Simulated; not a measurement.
The reference is BP in the zinc blende structure (space group F-43m, No. 216; a = 4.5202 Å).

Now apply this change: Te takes the place of P on all its sites; the structure is relaxed again.

Levels (PAW): PBEsol (420 eV, no spin-orbit coupling); r2SCAN (500 eV, scalar-relativistic without spin-orbit coupling).

The geometry is relaxed with PBEsol.

- PBEsol pressure: 0.0 GPa

How does going to r2SCAN change the pressure?

The pressure goes from zero to 2.3 GPa.

Single points use the geometry relaxed with PBEsol. Their cutoffs differ, which shifts pressures a little. No phonon test of stability was made. As relaxed here, BTe is a hypothetical phase, not in the database extracts checked. All final runs are without spin polarisation. An odd electron count without spin: BTe.
